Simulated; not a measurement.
The reference is FeNi3 in the Cu3Au type structure (space group Pm-3m, No. 221; a = 3.545 Å; ferromagnetic; relaxed with 0.1 eV smearing). Axes: x, y, z lie along the cube axes.

The values are results of Kohn–Sham DFT with the PBE functional, run with PAW and 420 eV plane waves, spin-orbit coupling left out, not measurements.

Base values:

The pressure is 0.0 GPa and the magnetic state is ferromagnetic.

Perturbation: the cell is compressed by 1.01 % along y with no lateral relaxation, atoms relaxed at fixed cell.

**Question.** Predict the new energy relative to the base, pressure and magnetic state.

**Answer.** The energy rises by 1.0 meV/atom; the pressure (mean of the normal stresses, compression positive) goes from zero to 2.0 GPa; the magnetic state remains ferromagnetic.

The magnetic state is the one reached from the starting moments; the real material's order can differ, and small cells can't hold many antiferromagnetic ones. The cells carry an imposed strain or load. No phonon test of stability was made.
